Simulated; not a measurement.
Take AlFe in the CsCl type structure (space group Pm-3m, No. 221; a = 2.8760 Å; ferromagnetic; relaxed with 0.1 eV smearing) as the base. Axes: x, y, z lie along the cube axes.

All numbers come from PBE (plane waves to 420 eV, PAW, no SOC).

Perturbation: biaxial strain −0.34 %, plane normal [111], relaxed out of plane (Cartesian); in-plane vectors clamped, the third vector and the atoms free.

### Question
What does the calculation give for the energy relative to the base and out-of-plane strain after the change?

### Answer
The energy increases by 0.3 meV/atom; the out-of-plane strain amounts to +0.16 %.

Other magnetic orders, which the real material may have, were not ruled out. Stability against distortions was not tested.

The program is a quantum-chemistry and plane-wave code.
